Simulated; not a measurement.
A bare Cu wire along [110], 19 atoms a period, stretched and compressed along its axis from its relaxed period of 2.515 Å, atoms relaxed at each length.

These are PBE (plane waves to 420 eV, PAW) values and carry that method's errors. Mesh 1×1×24. No spin polarisation. Isolated but for its images some 11 Å away. An idealised model, cut from the bulk lattice. Only distortions within the start's symmetry and period were free. Buckling under compression is shut out by symmetry and the short period. Energies are free energies at a Fermi–Dirac width of 0.05 eV, from the unstrained cell.

| strain (%) | energy (meV a period) | axial force (nN) |
|---|---|---|
| -3.0 | (withheld) | (withheld) |
| -1.5 | +32 | -2.83 |
| 0.0 | 0 | +0.02 |
| +1.5 | +27 | +2.26 |
| +3.0 | +104 | +4.31 |
| +6.0 | (withheld) | (withheld) |

Q: Complete the blanks.

A: 
- -3.0, energy (meV a period): +138
- -3.0, axial force (nN): -6.26
- +6.0, energy (meV a period): +380
- +6.0, axial force (nN): +6.97
